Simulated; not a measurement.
The reference is Ti in the hcp (Mg type) structure (space group P6_3/mmc, No. 194; a = 2.940 Å, c = 4.654 Å; relaxed with 0.1 eV smearing). Axes: x lies along a and z along c of the hexagonal cell.

Structures relaxed with Kohn–Sham DFT with the PBE functional, run with PAW and 420 eV plane waves, scalar-relativistic without spin-orbit coupling.

Base:

Simulated powder pattern, Co Kα, λ = 1.79026 Å (kinematic, ideal powder, no thermal factors, no anomalous dispersion; the 14 strongest lines at most, above 2 %, up to 2θ = 90°):

| 2θ (°) | I/Imax (%) | hkl |
|---|---|---|
| 41.17 | 25 | (100) |
| 45.25 | 25 | (002) |
| 47.25 | 100 | (101) |
| 62.82 | 13 | (102) |
| 75.03 | 15 | (110) |
| 85.02 | 16 | (103) |
| 89.37 | 2.5 | (200) |

Now apply this change: the cell is stretched by 1.50 % along x with no lateral relaxation; the atoms relax in the strained cell.

After the change:

Simulated powder pattern, Co Kα, λ = 1.79026 Å (kinematic, ideal powder, no thermal factors, no anomalous dispersion; the 14 strongest lines at most, above 2 %, up to 2θ = 90°):

```tsv
2θ (°)	I/Imax (%)	hkl
40.69	23	(100)
41.17	14	(010)
45.25	36	(002)
46.83	100	(101)
47.25	45	(011)
62.47	12	(102)
62.82	7.3	(012)
73.74	7.7	(2 -1 0)
74.71	15	(110)
84.70	16	(103)
85.02	7.5	(013)
88.12	2.7	(200)
```

The indices refer to the base's conventional cell; one index is shown for lines that coincide. The space group is now Cmcm (No. 63).

Stability against distortions was not tested. The final runs are not spin-polarised.
